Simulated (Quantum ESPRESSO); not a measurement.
A user runs Quantum ESPRESSO on Sr2Mg (Immm, 3 atoms in the cell) and asks whether the run is sound. The aim is a self-consistent single point with DFT, LDA (PZ), plane waves, GBRV 1.5 ultrasoft (LDA) pseudopotentials.

Cell that was meant: a = 7.9764 Å, b = 7.9764 Å, c = 7.9764 Å, α = 150.73°, β = 148.98°, γ = 43.17°.

Part of the input:

```fortran
 conv_thr = 1.0d-8,
/
ATOMIC_SPECIES
Sr    87.6200  mg_lda_v1.4.uspp.F.UPF
Mg    24.3050  sr_lda_v1.uspp.F.UPF
CELL_PARAMETERS {angstrom}
  -2.0153600000     2.1330000000     7.4169450000
   2.0153600000    -2.1330000000     7.4169450000
   2.0153600000     2.1330000000    -7.4169450000
ATOMIC_POSITIONS {crystal}
Sr  0.8566100000    0.8566100000    0.0000000000
Sr  0.1433900000    0.1433900000    0.0000000000
Mg  0.5000000000    0.5000000000    0.0000000000
K_POINTS {automatic}
8 8 8  0 0 0
```

Output (repeated stretches shortened):

```
     Message from routine setup:
     using ibrav=0 with symmetry is DISCOURAGED, use correct ibrav instead
     G-vector sticks info
   [... lines left out ...]
        k(    2) = (   0.2473617   0.2337192   0.0000000), wk =   0.0156250
        k(    3) = (   0.4947235   0.4674383   0.0000000), wk =   0.0156250
   [... 92 lines left out ...]

     Dense  grid:    41001 G-vectors     FFT dimensions: (  72,  72,  72)

     Smooth grid:    29435 G-vectors     FFT dimensions: (  64,  64,  64)

     Initial potential from superposition of free atoms

     starting charge      29.3726, renormalised to      30.0000

     negative rho (up, down):  6.425E-02 0.000E+00
     Self-consistent Calculation

     iteration #  1     ecut=    40.00 Ry     beta= 0.70

     Threshold (ethr) on eigenvalues was too large:
     Diagonalizing with lowered threshold

     negative rho (up, down):  6.315E-02 0.000E+00

     total energy              =    -320.21320667 Ry
     estimated scf accuracy    <       0.22073746 Ry

     iteration #  2     ecut=    40.00 Ry     beta= 0.70

     negative rho (up, down):  6.477E-02 0.000E+00

     total energy              =    -320.25692394 Ry
     estimated scf accuracy    <       0.00856172 Ry

     iteration #  3     ecut=    40.00 Ry     beta= 0.70

     negative rho (up, down):  6.501E-02 0.000E+00

     total energy              =    -320.25692686 Ry
     estimated scf accuracy    <       0.00473695 Ry

   [... 3 blocks of this kind left out ...]

     iteration #  7     ecut=    40.00 Ry     beta= 0.70

     negative rho (up, down):  6.511E-02 0.000E+00

     total energy              =    -320.25837283 Ry
     estimated scf accuracy    <       0.00000020 Ry

     iteration #  8     ecut=    40.00 Ry     beta= 0.70

     negative rho (up, down):  6.511E-02 0.000E+00
     End of self-consistent calculation

     the Fermi energy is     3.2873 ev

!    total energy              =    -320.25837286 Ry
     estimated scf accuracy    <          4.5E-09 Ry
     smearing contrib. (-TS)   =      -0.00004688 Ry
     internal energy E=F+TS    =    -320.25832598 Ry

     convergence has been achieved in   8 iterations

     negative rho (up, down):  6.511E-02 0.000E+00

     Forces acting on atoms (cartesian axes, Ry/au):

     atom    1 type  1   force =     0.00000000    0.00000000   -0.01268983
     atom    2 type  1   force =     0.00000000    0.00000000    0.01268983
     atom    3 type  2   force =    -0.00000000   -0.00000000    0.00000000

     Total force =     0.017946     Total SCF correction =     0.000353

     negative rho (up, down):  6.511E-02 0.000E+00
          total   stress  (Ry/bohr**3)                   (kbar)     P=      -30.13
  -0.00018430   0.00000000   0.00000000          -27.11        0.00        0.00
  -0.00000000  -0.00022860   0.00000000           -0.00      -33.63        0.00
  -0.00000000   0.00000000  -0.00020149           -0.00        0.00      -29.64

   JOB DONE.
```

Task: Is anything amiss in this input, and did it matter?

Result: The run is not sound. The fault is potential files assigned to the wrong elements. Each file describes one element; swapped files put each element's potential on the other's sites. Here both files have 10 valence electrons, so the electron count doesn't show the swap. To fix it, match the files to the elements. The run converged in 8 iterations without an error; against the sound input the pressure goes from -1.56 to -3.01 GPa and the largest force goes from 0.083 to 0.326 eV/Å.

An input that runs soundly differs in these lines (not the only fix; some lines may just follow from the change or write a value another way):
```diff
-Sr    87.6200  mg_lda_v1.4.uspp.F.UPF
-Mg    24.3050  sr_lda_v1.uspp.F.UPF
+Sr    87.6200  sr_lda_v1.uspp.F.UPF
+Mg    24.3050  mg_lda_v1.4.uspp.F.UPF
-Sr  0.8566100000    0.8566100000    0.0000000000
-Sr  0.1433900000    0.1433900000    0.0000000000
-Mg  0.5000000000    0.5000000000    0.0000000000
+Sr    0.8566100000    0.8566100000    0.0000000000
+Sr    0.1433900000    0.1433900000    0.0000000000
+Mg    0.5000000000    0.5000000000    0.0000000000
```

With that input, the run converged in 8 iterations: free energy E − TS -3612.0987 eV; Fermi level (on the code's own zero) 5.08 eV; pressure -1.56 GPa; largest force (vector length) 0.083 eV/Å (DFT, LDA (PZ), plane waves, GBRV 1.5 ultrasoft (LDA) pseudopotentials).

On the sound input: the starting cell comes from a database of computed structures (which also holds hypothetical and non-ambient phases and stackings), without a prior relaxation at this level.
